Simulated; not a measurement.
**Ti, response to strain**

Take Ti in the hcp (Mg type) structure (space group P6_3/mmc, No. 194; a = 2.936 Å, c = 4.640 Å; relaxed with 0.1 eV smearing) as the base. Axes: x lies along a and z along c of the hexagonal cell.

Strains are applied to the cell and any free atomic positions relax.

Method: r2SCAN, PAW, cutoff 500 eV, without spin-orbit coupling.

Candidates:
(a) uniaxial strain ε_xx = +1.00 %
(b) uniaxial strain ε_xx = +0.50 %
(c) uniaxial strain ε_xx = +2.00 %

Notes on the quantities. energy relative to the base: free energy F.

Task: Order them by energy relative to the base, lowest first.

Result: (b) uniaxial strain ε_xx = +0.50 % (+0.2 meV/atom), (a) uniaxial strain ε_xx = +1.00 % (+0.9 meV/atom), (c) uniaxial strain ε_xx = +2.00 % (+3.7 meV/atom)

Stability against distortions was not tested. The final runs are not spin-polarised.
